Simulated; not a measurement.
Start of a relaxation of (InSb)15/(AgI)1 zinc blende (110) superlattice on InSb (AgI held in this type, which need not be the stable form) (the substrate's cell is 0.3 % off cubic on its mesh, so the two in-plane strains differ):

```yaml
crystal:
  lattice:
    - [4.69647, 0.00000, 0.00000]
    - [0.00000, 6.62475, 0.00000]
    - [0.00000, 0.00000, 37.57778]
  atoms:
    - { symbol: In, position: [0.00000, 0.00000, 0.00000] }
    - { symbol: Sb, position: [0.50000, 0.25000, 0.00000] }
    - { symbol: In, position: [0.50000, 0.50000, 0.06249] }
    - { symbol: Sb, position: [0.00000, 0.75000, 0.06249] }
    - { symbol: In, position: [0.00000, 0.00000, 0.12498] }
    - { symbol: Sb, position: [0.50000, 0.25000, 0.12498] }
    - { symbol: In, position: [0.50000, 0.50000, 0.18747] }
    - { symbol: Sb, position: [0.00000, 0.75000, 0.18747] }
    - { symbol: In, position: [0.00000, 0.00000, 0.24996] }
    - { symbol: Sb, position: [0.50000, 0.25000, 0.24996] }
    - { symbol: In, position: [0.50000, 0.50000, 0.31245] }
    - { symbol: Sb, position: [0.00000, 0.75000, 0.31245] }
    - { symbol: In, position: [0.00000, 0.00000, 0.37494] }
    - { symbol: Sb, position: [0.50000, 0.25000, 0.37494] }
    - { symbol: In, position: [0.50000, 0.50000, 0.43743] }
    - { symbol: Sb, position: [0.00000, 0.75000, 0.43743] }
    - { symbol: In, position: [0.00000, 0.00000, 0.49992] }
    - { symbol: Sb, position: [0.50000, 0.25000, 0.49992] }
    - { symbol: In, position: [0.50000, 0.50000, 0.56241] }
    - { symbol: Sb, position: [0.00000, 0.75000, 0.56241] }
    - { symbol: In, position: [0.00000, 0.00000, 0.62490] }
    - { symbol: Sb, position: [0.50000, 0.25000, 0.62490] }
    - { symbol: In, position: [0.50000, 0.50000, 0.68739] }
    - { symbol: Sb, position: [0.00000, 0.75000, 0.68739] }
    - { symbol: In, position: [0.00000, 0.00000, 0.74988] }
    - { symbol: Sb, position: [0.50000, 0.25000, 0.74988] }
    - { symbol: In, position: [0.50000, 0.50000, 0.81237] }
    - { symbol: Sb, position: [0.00000, 0.75000, 0.81237] }
    - { symbol: In, position: [0.00000, 0.00000, 0.87486] }
    - { symbol: Sb, position: [0.50000, 0.25000, 0.87486] }
    - { symbol: Ag, position: [0.50000, 0.50000, 0.93743] }
    - { symbol: I, position: [0.00000, 0.75000, 0.93743] }
```

The numbers are results of PBE (plane waves to 420 eV, PAW), not measurements. Scalar-relativistic, without spin–orbit coupling. Its k-point mesh 7×5×1, Fermi–Dirac width 0.01 eV.

Held fixed: cell quantities a, b, angles; free forces relaxed under 0.02 eV/Å.

Task: What does it relax into, and how much energy is released?

Result: The energy falls by 0.464 eV, and the end has space group Pmm2, which the start had and the run cannot lower.

```yaml
crystal:
  lattice:
    - [4.69647, 0.00000, 0.00000]
    - [0.00000, 6.62475, 0.00000]
    - [0.00000, 0.00000, 37.70071]
  atoms:
    - { symbol: In, position: [0.00000, 0.03083, 0.00777] }
    - { symbol: Sb, position: [0.50000, 0.26784, 0.99812] }
    - { symbol: In, position: [0.50000, 0.48971, 0.06303] }
    - { symbol: Sb, position: [0.00000, 0.74135, 0.06407] }
    - { symbol: In, position: [0.00000, 0.99587, 0.12597] }
    - { symbol: Sb, position: [0.50000, 0.24633, 0.12613] }
    - { symbol: In, position: [0.50000, 0.49599, 0.18842] }
    - { symbol: Sb, position: [0.00000, 0.74590, 0.18829] }
    - { symbol: In, position: [0.00000, 0.99641, 0.25055] }
    - { symbol: Sb, position: [0.50000, 0.24624, 0.25069] }
    - { symbol: In, position: [0.50000, 0.49651, 0.31292] }
    - { symbol: Sb, position: [0.00000, 0.74644, 0.31286] }
    - { symbol: In, position: [0.00000, 0.99674, 0.37514] }
    - { symbol: Sb, position: [0.50000, 0.24660, 0.37519] }
    - { symbol: In, position: [0.50000, 0.49678, 0.43743] }
    - { symbol: Sb, position: [0.00000, 0.74671, 0.43743] }
    - { symbol: In, position: [0.00000, 0.99674, 0.49972] }
    - { symbol: Sb, position: [0.50000, 0.24660, 0.49967] }
    - { symbol: In, position: [0.50000, 0.49651, 0.56194] }
    - { symbol: Sb, position: [0.00000, 0.74644, 0.56200] }
    - { symbol: In, position: [0.00000, 0.99641, 0.62431] }
    - { symbol: Sb, position: [0.50000, 0.24624, 0.62417] }
    - { symbol: In, position: [0.50000, 0.49599, 0.68644] }
    - { symbol: Sb, position: [0.00000, 0.74590, 0.68657] }
    - { symbol: In, position: [0.00000, 0.99587, 0.74889] }
    - { symbol: Sb, position: [0.50000, 0.24633, 0.74873] }
    - { symbol: In, position: [0.50000, 0.48971, 0.81183] }
    - { symbol: Sb, position: [0.00000, 0.74135, 0.81079] }
    - { symbol: In, position: [0.00000, 0.03083, 0.86709] }
    - { symbol: Sb, position: [0.50000, 0.26784, 0.87674] }
    - { symbol: Ag, position: [0.50000, 0.49270, 0.93743] }
    - { symbol: I, position: [0.00000, 0.77828, 0.93743] }
```
